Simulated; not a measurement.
Ge2Sb2Te5: pressure series

Start from Ge2Sb2Te5 (space group P-3m1, No. 164).

Ge$_{2}$Sb$_{2}$Te$_{5}$ has the trigonal space group P-3m1 (No. 164), Pearson symbol hP9. Conventional cell: a = b = 4.2933 Å, c = 17.6342 Å, α = β = 90.00°, γ = 120.00°. Te1 on 1a is surrounded by 6 Ge at 3.024 Å (octahedral). Ge on 2d is surrounded by 6 Te at 3.000–3.024 Å (octahedral). Te2 on 2d is coordinated by 3 Ge at 3.000 Å and 3 Sb at 3.207 Å (octahedral). Sb on 2c has 3 Te at 3.011 Å and 3 Te at 3.207 Å (octahedral). Te3 on 2d has 3 Sb at 3.011 Å (trigonal pyramidal). (Neighbours: up to the widest gap in distance over summed covalent radii, below 1.35, at either atom.)

Cell and atoms are relaxed at each pressure.

Method: PBE (plane waves to 420 eV, PAW, scalar-relativistic without spin-orbit coupling).

```csv
change,band gap,density
base,0.53 eV,6.06 g/cm³
pressure 0.9 GPa,0.30 eV,6.29 g/cm³
pressure 2.1 GPa,0.15 eV,6.48 g/cm³
pressure 4.5 GPa,zero,6.78 g/cm³
pressure 9 GPa,zero,7.23 g/cm³
pressure 15 GPa,zero,7.74 g/cm³
pressure 22.5 GPa,zero,8.38 g/cm³
pressure 30 GPa,zero,8.85 g/cm³
```

A case with no gap was solved on a k-mesh chosen for an insulator, which is coarse for it. With Sb and Te present, leaving out spin-orbit coupling can change the band edges. Load acts through the strain it causes; cell and atoms are relaxed under it. No phonon test of stability was made. No other phases were tried under pressure. The final runs are not spin-polarised. The zero or small gap of Ge2Sb2Te5 under pressure 0.9 GPa, Ge2Sb2Te5 under pressure 2.1 GPa, Ge2Sb2Te5 under pressure 4.5 GPa and Ge2Sb2Te5 under pressure 9 GPa can change with the level of theory.

The program is a quantum-chemistry and plane-wave code.
